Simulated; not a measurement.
Inside the gap of an insulator the Bloch states are evanescent, with a wavenumber k + iκ along the transport direction.

Data:

```yaml
crystal:
  lattice:
    - [3.76951, 0.00000, 0.00000]
    - [-1.88475, 3.26449, 0.00000]
    - [0.00000, 0.00000, 15.95978]
  atoms:
    - { symbol: Ga, position: [0.33333, 0.66667, 0.17343] }
    - { symbol: Ga, position: [0.66667, 0.33333, 0.82657] }
    - { symbol: Ga, position: [0.66667, 0.33333, 0.67343] }
    - { symbol: Ga, position: [0.33333, 0.66667, 0.32657] }
    - { symbol: Se, position: [0.33333, 0.66667, 0.59961] }
    - { symbol: Se, position: [0.66667, 0.33333, 0.40039] }
    - { symbol: Se, position: [0.66667, 0.33333, 0.09961] }
    - { symbol: Se, position: [0.33333, 0.66667, 0.90039] }
```

The cell was relaxed by PBE-D3(BJ).

Transport runs along the normal of the first two printed cell vectors, the (001) plane of the conventional cell.

The gap is the functional's own. No spin-orbit coupling. Mid-gap values are those at the computed energy nearest the middle.

Task: Estimate the band gap and the smallest decay constant κ at mid-gap that r2SCAN run with an electronic-structure code returns for this system.

Result: Gap 1.36 eV on a 12×12×2 mesh; κ = 0.101 1/Å, at the zone centre.
